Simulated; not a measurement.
# Gd on the Hf site + O vacancy in monoclinic HfO2

Calculation: PBE, PAW (plane waves to 420 eV). Cell: 96 sites, 2×2×2 repeats of a cell of 12 atoms; final energies on a 2×2×2 shifted mesh. Sites at the start: the Hf site; O(1) 2.15 Å away. Finite-size correction: monopole term and site-potential alignment. Dielectric constants: PBE linear response of the host. Host gap at this level: 4.04 eV. Finite-size and sampling errors can reach tenths of an eV here. The semilocal functional narrows the gap, so deep levels can fall outside it. Spin–orbit coupling is left out, which matters for these heavy elements, and no Hubbard U is applied to the open shells. Each charge was run from one starting moment only: 7 μB for +1 and 6 μB for 0. The neutral defect's parallel alignment of the extra electron with the Gd 4f spins (8 μB) wasn't tried and could lie lower, which would lower ε(+1/0).

The name describes the start; the neighbours show where the atoms ended.

Charges with a result: +1, 0. Others weren't obtained, and one of them could lie lower, also by skipping a charge.

```tsv
charge	moment (μB)	point group	largest move off a lattice site (Å)	neighbours of the last Gd atom of the defect at the end (Å)	image correction with alignment (eV)
+1	7.0	C1	0.32	O 2.19, O 2.19, O 2.20, O 2.29, O 2.34, O 2.35	0.00
0	6.0	C1	0.19	O 2.19, O 2.20, O 2.24, O 2.30, O 2.35, O 2.38	0.00
```

Point groups are those of the whole cell at tolerances of 0.03 and 0.1 Å ("near" where only the looser one holds); none is given for unsettled states.

Transition levels above the valence-band maximum: ε(+1/0) = 2.87 eV. On the lower envelope of the bound states, inside the gap: (+1/0) at 2.87 eV.

Flagged in the runs: a host whose relaxation on this sampling wasn't shown to rest, a strain field that reaches the edge of the cell.

All states together cost roughly 6 core-hours.
